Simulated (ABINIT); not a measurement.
A self-consistent single point of SrF₂ (Fm-3m, 3 atoms in the cell) with ABINIT.

Method: PBE, spin-orbit coupling, PAW (JTH v2.0 PBE PAW) (plane waves; ABINIT).

```yaml
crystal:
  lattice:
    - [0.00000, 2.84739, 2.84739]
    - [2.84739, 0.00000, 2.84739]
    - [2.84739, 2.84739, 0.00000]
  atoms:
    - { symbol: Sr, position: [0.00000, 0.00000, 0.00000] }
    - { symbol: F, position: [0.75000, 0.75000, 0.75000] }
    - { symbol: F, position: [0.25000, 0.25000, 0.25000] }
```

Reference input (self-consistent single point, DFT, PBE, plane waves, PAW (JTH v2.0 PBE PAW)): pseudos = [Sr.GGA_PBE-JTH.xml, F.GGA_PBE-JTH.xml]; ecut = 653 eV; pawecutdg = 1306 eV; pawxcdev = 0; occopt = 1; ngkpt = 8 8 8; nshiftk = 1; shiftk = 0 0 0; potentials = JTH v2.0 PBE PAW; nband = 16; kptopt = 1; nstep = 60. This run's input differs from it in these lines:

```diff
@@ -19,5 +19,7 @@
 pawxcdev 0
+nspinor 2
+nspden 1
 occopt 1
-nband 16
-kptopt 1
+nband 32
+kptopt 4
 ngkpt 8 8 8
```

Log, with long lists cut:

```
--- !BeginCycle
solver: {iscf: 17, nstep: 60, nline: 4, wfoptalg: 10, }
tolerances: {tolvrs: 1.00E-10, }
...

     iter   Etot(hartree)      deltaE(h)  residm     nres2
 ETOT  1  -80.109094330541    -8.011E+01 1.758E-01 2.910E+01
 ETOT  2  -80.105863610337     3.231E-03 3.548E-02 2.079E+01
 ETOT  3  -80.089124834751     1.674E-02 1.510E-02 1.243E+00
 ETOT  4  -80.089636963031    -5.121E-04 3.872E-03 4.193E-02
 ETOT  5  -80.089765233277    -1.283E-04 3.068E-03 3.652E-03
   [... 3 lines left out ...]
 ETOT  9  -80.089862588535    -3.866E-09 1.331E-04 1.470E-08
 ETOT 10  -80.089862588568    -3.284E-11 3.129E-04 2.329E-09
 ETOT 11  -80.089862588561     7.446E-12 6.427E-05 1.275E-10
 ETOT 12  -80.089862588561    -2.558E-13 2.261E-04 9.926E-12
 At SCF step   12       nres2   =  9.93E-12 < tolvrs=  1.00E-10 =>converged.

 Cartesian components of stress tensor (hartree/bohr^3)
  sigma(1 1)= -2.08673723E-04  sigma(3 2)=  0.00000000E+00
  sigma(2 2)= -2.08673723E-04  sigma(3 1)=  0.00000000E+00
  sigma(3 3)= -2.08673723E-04  sigma(2 1)=  0.00000000E+00

 ----iterations are completed or convergence reached----

 reduced coordinates (array xred) for    3 atoms
       0.000000000000      0.000000000000      0.000000000000
       0.750000000000      0.750000000000      0.750000000000
       0.250000000000      0.250000000000      0.250000000000
 cartesian forces (eV/Angstrom) at end:
    1     -0.00000000000000    -0.00000000000000    -0.00000000000000
    2     -0.00000000000000    -0.00000000000000    -0.00000000000000
   [... lines left out ...]
 Fermi (or HOMO) energy (hartree) =   0.02148   Average Vxc (hartree)=  -0.34765
 Fermi (or HOMO) energy (eV) =   0.58452   Average Vxc (eV)=  -9.45996
   [... lines left out ...]
local_psp           : -6.65840440399847E+01
total_energy        : -8.00898624435544E+01
total_energy_eV     : -2.17935599024616E+03
...

-Cartesian components of stress tensor (GPa)         [Pressure=  6.1394E+00 GPa]
- sigma(1 1)= -6.13939187E+00  sigma(3 2)=  0.00000000E+00
- sigma(2 2)= -6.13939187E+00  sigma(3 1)=  0.00000000E+00
- sigma(3 3)= -6.13939187E+00  sigma(2 1)=  0.00000000E+00

 Calculation completed.
```

The run converged in 12 iterations. Against the reference run the pressure stays at 6.14 GPa and the gap on the mesh hardly changes (7.248 to 7.247 eV).

The starting cell comes from a database of computed structures (which also holds hypothetical and non-ambient phases and stackings), without a prior relaxation at this level. Its lattice was rescaled by a random factor within 2.5 % of one. With a pressure of about 6 GPa the cell is away from its equilibrium volume at this level.

Cost on one core of a shared machine: roughly 2 min.
